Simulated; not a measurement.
L1₂ (Cu3Au-type) Cu₃Au, treated with r²SCAN+SOC (PAW).

Numerical settings: plane-wave cutoff 560 eV, 14×14×14 k mesh, Fermi–Dirac smearing 0.05 eV, PAW data made under PBE.

The volume scan:

| V (Å³/atom) | E − E_lowest (meV/atom) | P (GPa) |
|---|---|---|
| 12.195 | 26.93 | 11.85 |
| 12.454 | 11.43 | 7.39 |
| 12.714 | 2.71 | 3.45 |
| 12.973 | 0.00 | -0.02 |
| 13.233 | 2.57 | -3.09 |
| 13.492 | 9.81 | -5.79 |
| 13.751 | 21.16 | -8.17 |

Q: Estimate the bulk modulus and its pressure derivative from these points.

A: V0 = 12.971 Å³/atom, B0 = 163 GPa, B′ = 5.3 (fit to the energies at full precision).

Measured, for comparison: equilibrium volume per atom 13.18 Å³/atom (temperature not stated, not corrected to a static lattice; as tabulated in Nepal et al. (2019), arXiv:1905.09348). Computed (rounded) less measured: equilibrium volume per atom -1.6 %. A static lattice is as a rule a little smaller and stiffer than an uncorrected measurement, which narrows the difference in the equilibrium volume per atom and would widen misses of the other sign.

The computed numbers hold no vibrational or temperature effects.

The result took about 90 core-minutes (a rough figure).

The program is an electronic-structure code.
